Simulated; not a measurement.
Cell and atoms of amorphous Zr20O40:

```yaml
crystal:
  lattice:
    - [9.44151, -0.29716, -0.25074]
    - [-0.29716, 8.92120, 0.42562]
    - [-0.25074, 0.42562, 9.13759]
  atoms:
    - { symbol: Zr, position: [0.63165, 0.57249, 0.92261] }
    - { symbol: Zr, position: [0.91163, 0.83236, 0.98837] }
    - { symbol: Zr, position: [0.93975, 0.56777, 0.71604] }
    - { symbol: Zr, position: [0.10304, 0.24925, 0.85523] }
    - { symbol: Zr, position: [0.78271, 0.17086, 0.90368] }
    - { symbol: Zr, position: [0.30708, 0.23102, 0.51587] }
    - { symbol: Zr, position: [0.12000, 0.92760, 0.69723] }
    - { symbol: Zr, position: [0.68570, 0.29400, 0.37225] }
    - { symbol: Zr, position: [0.77704, 0.93770, 0.55516] }
    - { symbol: Zr, position: [0.53797, 0.59190, 0.56657] }
    - { symbol: Zr, position: [0.44073, 0.92164, 0.40478] }
    - { symbol: Zr, position: [0.46347, 0.23686, 0.03197] }
    - { symbol: Zr, position: [0.24696, 0.92500, 0.08424] }
    - { symbol: Zr, position: [0.28156, 0.65022, 0.88360] }
    - { symbol: Zr, position: [0.99375, 0.48032, 0.10799] }
    - { symbol: Zr, position: [0.05139, 0.74348, 0.35825] }
    - { symbol: Zr, position: [0.97296, 0.12523, 0.27297] }
    - { symbol: Zr, position: [0.60982, 0.85816, 0.13121] }
    - { symbol: Zr, position: [0.49075, 0.02473, 0.73157] }
    - { symbol: Zr, position: [0.40783, 0.53588, 0.22727] }
    - { symbol: O, position: [0.38804, 0.74781, 0.07130] }
    - { symbol: O, position: [0.97929, 0.24987, 0.04663] }
    - { symbol: O, position: [0.99766, 0.03393, 0.86423] }
    - { symbol: O, position: [0.56401, 0.84535, 0.59766] }
    - { symbol: O, position: [0.25826, 0.15548, 0.00131] }
    - { symbol: O, position: [0.67862, 0.90840, 0.34415] }
    - { symbol: O, position: [0.71688, 0.06753, 0.71799] }
    - { symbol: O, position: [0.66983, 0.46292, 0.47376] }
    - { symbol: O, position: [0.51656, 0.13855, 0.47862] }
    - { symbol: O, position: [0.11541, 0.76508, 0.97270] }
    - { symbol: O, position: [0.25114, 0.83065, 0.31347] }
    - { symbol: O, position: [0.56385, 0.06092, 0.94671] }
    - { symbol: O, position: [0.37663, 0.44695, 0.46439] }
    - { symbol: O, position: [0.50716, 0.32052, 0.23066] }
    - { symbol: O, position: [0.79920, 0.00501, 0.08859] }
    - { symbol: O, position: [0.14371, 0.17835, 0.65719] }
    - { symbol: O, position: [0.44808, 0.01563, 0.18624] }
    - { symbol: O, position: [0.71692, 0.58619, 0.70898] }
    - { symbol: O, position: [0.15996, 0.70705, 0.69042] }
    - { symbol: O, position: [0.30472, 0.98293, 0.56190] }
    - { symbol: O, position: [0.66036, 0.33881, 0.95724] }
    - { symbol: O, position: [0.40116, 0.46226, 0.00184] }
    - { symbol: O, position: [0.91081, 0.81713, 0.71965] }
    - { symbol: O, position: [0.42041, 0.22802, 0.72895] }
    - { symbol: O, position: [0.99016, 0.92047, 0.46052] }
    - { symbol: O, position: [0.18652, 0.53010, 0.20086] }
    - { symbol: O, position: [0.69176, 0.80041, 0.93458] }
    - { symbol: O, position: [0.48252, 0.70151, 0.36541] }
    - { symbol: O, position: [0.05066, 0.94924, 0.16352] }
    - { symbol: O, position: [0.97581, 0.58281, 0.50408] }
    - { symbol: O, position: [0.11910, 0.47834, 0.88362] }
    - { symbol: O, position: [0.15862, 0.20069, 0.34385] }
    - { symbol: O, position: [0.30999, 0.91361, 0.84147] }
    - { symbol: O, position: [0.61212, 0.61965, 0.14324] }
    - { symbol: O, position: [0.86298, 0.34503, 0.24790] }
    - { symbol: O, position: [0.86887, 0.58707, 0.94517] }
    - { symbol: O, position: [0.83312, 0.13979, 0.45023] }
    - { symbol: O, position: [0.92353, 0.68190, 0.19217] }
    - { symbol: O, position: [0.45410, 0.61086, 0.76598] }
    - { symbol: O, position: [0.90447, 0.32857, 0.76734] }
```

Methods: PBE, scalar-relativistic without spin-orbit coupling; r2SCAN, scalar-relativistic without spin-orbit coupling; PBE0, scalar-relativistic without spin-orbit coupling. Neutral PBE cell, which sets geometry, pressure and energy: sampling: a 2×2×2 Γ-centred mesh; Fermi-Dirac width 0.02 eV; no spin polarisation. Exact exchange is cut at the faces of this 9 Å cell, which leaves hybrid gaps a finite-size error.

Preparation: random packing, a CHGNet melt and quench, and a DFT relaxation. O atoms were pushed apart during the dynamics, to hinder bonds among them. The hot cell started wider than the set density and was brought back towards it in steps. It is the lowest in DFT energy of 2 quenches. It is a model cell: composition and starting density were chosen by hand, and all elements were melted together. No dispersion term was used. The simulated quench is rapid and tends to freeze in more defects than a deposited or slowly cooled glass has. One small periodic cell is one sample of the glass; other quenches scatter about these values. Volume and shape were free in the relaxation.

Q: Give the pressure, the energy against reference phases and the spacing of the highest filled and lowest empty levels.

A: 
* **Pressure on a 2×2×2 Γ-centred mesh**: 0.5 kbar
* **Largest force and stress component on that mesh (the relaxation ran on the zone centre alone)**: 0.12 eV/Å and 0.1 GPa
* **Energy relative to monoclinic ZrO2 (lowest mix at this level among the phases computed, not always the ambient ones)**: 16.7 kJ/mol-atom
* **Level gap on a 2×2×2 Γ-centred mesh (PBE)**: 3.38 eV
* **Level gap at the zone centre (PBE)**: 3.43 eV
* **Level gap at the zone centre (r2SCAN)**: 3.89 eV
* **Level gap at the zone centre (PBE0)**: 5.75 eV
* **Distance between the nearest levels spread over more than a fifth of the atoms or a third of the atoms of their main element (six at least) (PBE, zone centre)**: 3.65 eV

Q: At PBE and the zone centre, how localised are the states just below and above the Fermi level (participation number: the atoms over which a state spreads)?

A: The highest filled state is spread over 5.7 atoms' worth, largest on O26, with weights by element (charge in smoothed Voronoi cells) O 0.95, Zr 0.05. The lowest empty state is spread over 19.1 atoms' worth, largest on Zr12, with weights by element (charge in smoothed Voronoi cells) Zr 0.66, O 0.34.

At PBE the levels at the filled edge of the gap are localised (band-tail or defect states).

Cut-offs for bonds: Zr-Zr 3.41 Å, Zr-O 2.64 Å, O-O 1.58 Å. Two cations that share two anions don't count as bonded, nor two that share one unless they lie closer than Zr-Zr 3.32 Å.
